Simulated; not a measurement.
System: O vacancy in Nb2O5 (C2/c) (charge state +2). These are PBE, PAW (plane waves to 420 eV) values and carry that method's errors.

Settings: 112 host sites, the relaxed PBE lattice, the Γ point alone, smearing 0.01 eV, spin-restricted, no image-charge correction. Energies are static. The charge state is imposed; whether it is stable for some Fermi level was not computed. Forms of the defect that were not tried may lie lower. The start lies 0.56 eV above the lowest site run (PBE).

One image of a converged migration path:

```
CELL_PARAMETERS angstrom
     12.87999     0.00000     0.07874
      0.00000     9.89126     0.00000
     -2.74261     0.00000    10.94680
ATOMIC_POSITIONS crystal
  Nb 0.35333 0.36266 0.12826
  Nb 0.35896 0.37025 0.62550
  Nb 0.36200 0.87304 0.12542
  Nb 0.36598 0.88229 0.61209
  Nb 0.14024 0.37940 0.37814
  Nb 0.14625 0.38047 0.88298
  Nb 0.13926 0.88759 0.38613
  Nb 0.13866 0.87683 0.87635
  Nb 0.13823 0.11692 0.13055
  Nb 0.14095 0.12428 0.63061
  Nb 0.14029 0.64213 0.13933
  Nb 0.12932 0.61612 0.62215
  Nb 0.36241 0.13462 0.37230
  Nb 0.36104 0.12403 0.87281
  Nb 0.35945 0.62736 0.37437
  Nb 0.34533 0.64549 0.83794
  O  0.20322 0.46724 0.56425
  O  0.20415 0.96747 0.06394
  O  0.20436 0.96704 0.56166
  O  0.29545 0.28322 0.43689
  O  0.30140 0.27971 0.93551
  O  0.29555 0.78365 0.43701
  O  0.29787 0.77428 0.93897
  O  0.29729 0.21213 0.19436
  O  0.29662 0.21277 0.68504
  O  0.29651 0.71860 0.19011
  O  0.29886 0.71700 0.68286
  O  0.20431 0.03554 0.31620
  O  0.20630 0.02837 0.81519
  O  0.20443 0.53272 0.30932
  O  0.20418 0.53543 0.80524
  O  0.00017 0.44476 0.37620
  O  0.00508 0.44341 0.87885
  O  0.99908 0.94812 0.37620
  O  0.99990 0.94221 0.87380
  O  0.99816 0.05562 0.12092
  O  0.00069 0.05668 0.62749
  O  0.00354 0.55707 0.12791
  O  0.99290 0.55037 0.61822
  O  0.11156 0.22727 0.49540
  O  0.12090 0.23784 0.00534
  O  0.10955 0.72641 0.49007
  O  0.11288 0.72563 0.99295
  O  0.38985 0.01950 0.00875
  O  0.39463 0.02802 0.51066
  O  0.23887 0.48248 0.04543
  O  0.38625 0.52381 0.51056
  O  0.39020 0.47382 0.25876
  O  0.38704 0.46649 0.76717
  O  0.38915 0.97641 0.26093
  O  0.38881 0.97120 0.75553
  O  0.11126 0.27182 0.24614
  O  0.11645 0.27338 0.74817
  O  0.10862 0.78466 0.23998
  O  0.11254 0.77073 0.74062
  Nb 0.85640 0.12237 0.12382
  Nb 0.85966 0.12214 0.62445
  Nb 0.86037 0.61999 0.12432
  Nb 0.85251 0.62226 0.62388
  Nb 0.64391 0.12729 0.37737
  Nb 0.64270 0.12859 0.87744
  Nb 0.64012 0.62651 0.37705
  Nb 0.64125 0.62583 0.87897
  Nb 0.64130 0.37133 0.12781
  Nb 0.64098 0.36949 0.62822
  Nb 0.64186 0.87008 0.12691
  Nb 0.64323 0.87414 0.62873
  Nb 0.85878 0.37909 0.37401
  Nb 0.86169 0.37943 0.87415
  Nb 0.85653 0.87584 0.37348
  Nb 0.85760 0.87707 0.87486
  O  0.70493 0.21429 0.06495
  O  0.70472 0.21562 0.56596
  O  0.70578 0.71496 0.06640
  O  0.70557 0.71578 0.56552
  O  0.79406 0.03328 0.43632
  O  0.79508 0.03306 0.93594
  O  0.79329 0.53283 0.43503
  O  0.79559 0.53466 0.93552
  O  0.79591 0.46610 0.18675
  O  0.79398 0.46549 0.68795
  O  0.79415 0.96627 0.18597
  O  0.79536 0.96547 0.68606
  O  0.70433 0.28363 0.31351
  O  0.70546 0.28375 0.81539
  O  0.70520 0.78323 0.31674
  O  0.70467 0.78251 0.81775
  O  0.50107 0.19745 0.37538
  O  0.50104 0.19016 0.87490
  O  0.49962 0.69286 0.37735
  O  0.49306 0.67848 0.88425
  O  0.49574 0.31935 0.11389
  O  0.49916 0.30604 0.62681
  O  0.50090 0.80380 0.12911
  O  0.50244 0.80221 0.62718
  O  0.61203 0.47464 0.49353
  O  0.61584 0.47350 0.99188
  O  0.61083 0.97425 0.49208
  O  0.61149 0.97205 0.99130
  O  0.88845 0.27601 0.00896
  O  0.88741 0.27391 0.50858
  O  0.88939 0.77503 0.01038
  O  0.88824 0.77579 0.50979
  O  0.88828 0.22476 0.25923
  O  0.88949 0.22600 0.75967
  O  0.88906 0.72519 0.25915
  O  0.88795 0.72274 0.76018
  O  0.61142 0.02594 0.24175
  O  0.61231 0.02429 0.74161
  O  0.61081 0.52511 0.24058
  O  0.61077 0.52565 0.74294
```
Cell charge +2.

### Question
Which atoms (counted from 1) feel the largest forces?

### Answer

| atom | element | Fx | Fy | Fz (eV/Å) |
|---|---|---|---|---|
| 46 | O | -0.52 | -0.02 | 0.30 |
| 11 | Nb | 0.09 | -0.19 | -0.13 |
| 54 | O | 0.12 | -0.16 | 0.01 |
